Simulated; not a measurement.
**One base run on FeCu₂SiSe₄ (I-42m, 8 atoms in the cell) and variants with one or two settings moved**

```xyz
8
Lattice="-2.7935 2.7935 5.5196 2.7935 -2.7935 5.5196 2.7935 2.7935 -5.5196" Properties=species:S:1:pos:R:3 pbc="T T T"
Fe     0.0000     0.0000     0.0000
Si     0.0000     0.0000     5.5196
Cu     2.7935     0.0000     2.7598
Cu     0.0000     2.7935     2.7598
Se    -1.3553     1.3553     6.8851
Se     1.3553     1.3553     4.1542
Se     1.3553    -1.3553     6.8851
Se     1.4383     1.4383    -1.3654
```
Moments meant for the start (each program seeds them in its own way; μB, in the order of the atoms Fe Si Cu Cu Se Se Se Se): 4.0 0.0 0.0 0.0 0.0 0.0 0.0 0.0.

Base run A: PBEsol, PAW files made with PBE, self-consistent single point.

Its settings: kpoints.mp_grid.grid = 4 4 4; hamiltonian.xc = pbesol; hamiltonian.pseudopotentials = {kind: paw} (the program's default PAW files); magnetization.spin_polarized = true; scf.occupations.method = methfessel_paxton; scf.occupations.width = 0.05 eV.

The starting cell comes from a database of computed structures (which also holds hypothetical and non-ambient phases and stackings), without a prior relaxation at this level. With one magnetic atom in the cell only a parallel order is possible. In the base run, with a pressure of about -4 GPa the cell is away from its equilibrium volume at this level. The program's pressure includes its estimate of the finite-basis (Pulay) stress.

ΔF is the free energy per atom less that of run A. A dash stands where there is no value to compare (another energy zero or no entropy term, no result, no spin, no clean gap, or a mesh too coarse for one). Total energies depend on the potentials, the functional and any Hubbard or dispersion term, so they are compared only between runs that share all of them.

These are the values that this program gave, and no reference: magnets with a U can end in a higher state.

Run A gave: pressure (GPa) -3.61; largest force (eV/Å) 0.086; size of the net moment (μB/atom) 0.49; k-points 13.

Runs:
- B: crystal.symmetry.detect: default → false
- C: kpoints.mp_grid.grid: 4 4 4 → 2 2 2
- D: parallel starting moments (4 0 1 1 0 0 0 0 μB)
- E: scf.occupations.width: 0.05 eV → 0.8 eV
- F: hamiltonian.hubbard.sites: default → [{species: Cu, l: d, u_eff: 4.0}] eV; hamiltonian.hubbard.projectors: default → ortho-atomic [PBEsol+U]
- G: scf.mixing.algorithm: default (the program chose MSR1) → broyden; scf.mixing.beta: default → 0.1
- H: scf.mixing.algorithm: default (the program chose MSR1) → broyden; scf.mixing.beta_mag: default → 1
- I: scf.mixing.preconditioner: default (the program chose Kerker) → kerker; scf.mixing.q_tf: default → 0.2

Q: What does run E change against A?

A: The free energy goes up by 9.2 meV/atom, the pressure goes from -3.61 to -3.92 GPa, the largest force goes from 0.086 to 0.115 eV/Å and the size of the net moment hardly changes (0.49 to 0.47 μB/atom).

Q: What does run F change against A?

A: The pressure goes from -3.61 to -3.14 GPa, the largest force goes from 0.086 to 0.111 eV/Å and the size of the net moment hardly changes (0.49 to 0.50 μB/atom).

```
run  ΔF (meV/atom)  pressure (GPa)  largest force (eV/Å)  size of the net moment (μB/atom)  k-points
---  -------------  --------------  --------------------  --------------------------------  --------
A             0.00           -3.61                 0.086                              0.49        13
B             0.00           -3.61                 0.086                              0.49        36
C             17.0           -3.78                 0.078                              0.47         4
D             0.00           -3.61                 0.086                              0.49        13
E              9.2           -3.92                 0.115                              0.47        13
F                –           -3.14                 0.111                              0.50        13
G             0.00           -3.61                 0.086                              0.49        13
H             0.00           -3.61                 0.086                              0.49        13
I             0.00           -3.61                 0.086                              0.49        13
```

Keys are those of the program.
